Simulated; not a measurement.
Worked calculations on one periodic cell of amorphous Zn₄₈O₃₀N₁₂: Zn48O30N12, 90 atoms, volume 1207.9 Å³, made by a melt-quench on the CHGNet potential and relaxed with DFT. O and N atoms were pushed apart under 1.9 Å during the dynamics, to hinder bonds among them. It is a model cell: composition and starting density were chosen by hand, and all elements were melted together. Computed with PBE, scalar-relativistic without spin-orbit coupling (plane waves to 420 eV, PAW). Sampling: a 2×2×2 Γ-centred mesh; Fermi-Dirac width 0.02 eV; no spin polarisation. Its volume was held where the quench left it, its shape was free, and it stands at a mean pressure of 1.3 GPa with stress components up to 1.4 GPa; the relaxation ran on the zone centre alone. Its density is the set one, 5.205 g/cm³. The cell is small and was quenched far faster than a real film, so it is one sample of the glass.

Question: Count formal charges (Zn +2, O -2, N -3). What does the count lead one to expect at the Fermi level, and what does the calculation give?

Answer: 48 × (+2) + 30 × (-2) + 12 × (-3) = 0. The charges balance, so the anion-derived valence states can be full and a gap can open. On this mesh the highest filled and lowest empty level lie 0.33 eV apart, the PBE gap of this cell.

The cell was scaled and its atoms relaxed again at each volume (the zone centre alone): 1135.5 Å³, 6.85 GPa; 1207.9 Å³, 1.32 GPa; 1244.2 Å³, -0.17 GPa.

Question: Estimate the bulk modulus over this range from B = −dP/d ln V.

Answer: Between the ends: −(-0.17 − 6.85) / ln(1244.2/1135.5) = 77 GPa, a mean over the range at 0 K with the atoms relaxed.
